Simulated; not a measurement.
Consider Mg2Ge in the anti-fluorite structure (space group Fm-3m, No. 225; a = 6.421 Å). Axes: x, y, z lie along the cube axes.

Structures relaxed with PBE (plane waves to 420 eV, PAW, without spin-orbit coupling).

Base:

Simulated powder pattern, Mo Kα, λ = 0.71073 Å (kinematic, ideal powder, no thermal factors, no anomalous dispersion; the 10 strongest lines at most, above 2 %, up to 2θ = 40°):

```tsv
2θ (°)	I/Imax (%)	hkl
11.00	83	(111)
12.71	4.2	(200)
18.01	100	(220)
21.15	46	(311)
25.58	18	(400)
27.92	20	(331)
31.46	37	(422)
33.42	15	(511)
36.49	11	(440)
38.22	14	(531)
```

After one change:

Simulated powder pattern, Mo Kα, λ = 0.71073 Å (kinematic, ideal powder, no thermal factors, no anomalous dispersion; the 10 strongest lines at most, above 2 %, up to 2θ = 40°):

```
2θ (°)  I/Imax (%)
------  ----------
10.82          100
17.45           42
17.84           80
20.58           38
21.25           17
24.77           16
27.62           16
30.70           32
31.40           15
32.42          9.6
```

Question: Which of these changes matches the shifts?
A) biaxial strain −1.65 %, plane normal [110], relaxed out of plane
B) uniaxial strain ε_xx = +0.28 %
C) uniaxial strain ε_xx = −2.62 %
D) biaxial strain +3.20 %, plane normal [001], relaxed out of plane

Answer: D, biaxial strain +3.20 %, plane normal [001], relaxed out of plane. Its volume per atom is 23.22 Å³ against 22.06 Å³, and its space group is I4/mmm (No. 139).

Whether these cells are dynamically stable was not tested. All final runs are without spin polarisation.

The program is a code for electronic structure.
